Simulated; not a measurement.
## Defect calculation: Al interstitial started as a split pair with Si in 3C silicon carbide

Computed with PBE, PAW (plane waves to 420 eV). The supercell holds 64 host sites (2×2×2 repeats of a cell of 8 atoms), with a 2×2×2 shifted k-point sampling for the final energies. Site at the start: split with Si. Finite-size correction: monopole term and site-potential alignment. Dielectric constants: PBE linear response of the host. Host gap at this level: 1.37 eV. These values are not converged in cell size to better than tenths of an eV. PBE underestimates the host's gap, which shifts levels and can delocalise carriers. Spin–orbit coupling is left out. Each state is the lowest found from its start.

Formation energies E_f are given with the Fermi level at the valence-band maximum. Chemical conditions: C-rich (Δμ(Al) = -0.16 eV, bounded by Al4C3 (R-3m); only phases computed here count, gases as isolated molecules at 0 K). Reference phases: Al: fcc Al.

The name describes the start; the neighbours show where the atoms ended.

Charges with a result: +3, +2, +1, 0. Others weren't obtained, and one of them could lie lower, also by skipping a charge.

```tsv
charge	moment (μB)	largest move off a lattice site (Å)	neighbours of the last Al atom of the defect at the end (Å)	image correction with alignment (eV)	E_f, C-rich (eV)
+3	not spin-polarised	0.27	C 2.15, C 2.15, C 2.15, C 2.15, C 2.15, C 2.15, Si 2.17, Si 2.17 (the shell may go on)	2.37	5.05
+2	1.0	0.33	C 1.89	1.23	6.16
+1*	not spin-polarised	0.32	C 1.86, C 2.08, C 2.08, Si 2.22, Si 2.23	–	–
0*	1.0	0.32	C 1.85, C 2.06, C 2.06, Si 2.19, Si 2.25	–	–
```

* At this level the carrier isn't localised at the defect: at charge +1 electrons occupy the conduction band; at charge 0 electrons occupy the conduction band. Such a state is shallow or no state of the defect, and this cell gives it no level.

Transition levels above the valence-band maximum: ε(+3/+2) = 1.11 eV. On the lower envelope of the bound states, inside the gap: (+3/+2) at 1.11 eV.

Flagged in the runs: a strain field that reaches the edge of the cell.
